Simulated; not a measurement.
Base system: C in the diamond structure (space group Fd-3m, No. 227; a = 3.572 Å). Axes: x, y, z lie along the cube axes.

One thing is altered: the cell is compressed by 2.24 % along x with no lateral relaxation, atoms relaxed at fixed cell.

Levels (PAW, earlier PAW set): PBE (420 eV, spin-orbit coupling left out); PBE+SOC (420 eV, spin-orbit coupling included).

The geometry is relaxed with PBE.

| Quantity | Result |
|---|---|
| PBE hole mass | 0.54 mₑ along x, 0.27 mₑ across (at Γ) |
| PBE valence-band top at Γ | 0.00, -0.34, -0.34 eV |
| PBE lowest conduction level above the VBM at special points | M 4.23 eV; X 4.76 eV; S₀ 5.07 eV; S 5.07 eV |

Predict the hole mass, valence-band top at Γ and lowest conduction level above the VBM at special points from PBE+SOC.

The hole mass stays 0.54 mₑ along x, 0.27 mₑ across (at Γ); the valence-band top at Γ (three highest Kramers pairs, from the VBM) becomes 0.00, -0.33, -0.34 eV (PBE: 0.00, -0.34, -0.34 eV); the lowest conduction level above the VBM at special points stays M 4.23 eV; X 4.76 eV; S₀ 5.07 eV; S 5.07 eV.

Single points use the geometry relaxed with PBE. The spin-orbit shifts are approximate. The levels and masses belong to the bands next to the band gap. The cells carry an imposed strain or load. Masses are band curvatures over ±0.01 Å⁻¹ around the edge. Stability against distortions was not tested. Labels are those of the standard path for the cell's own space group.
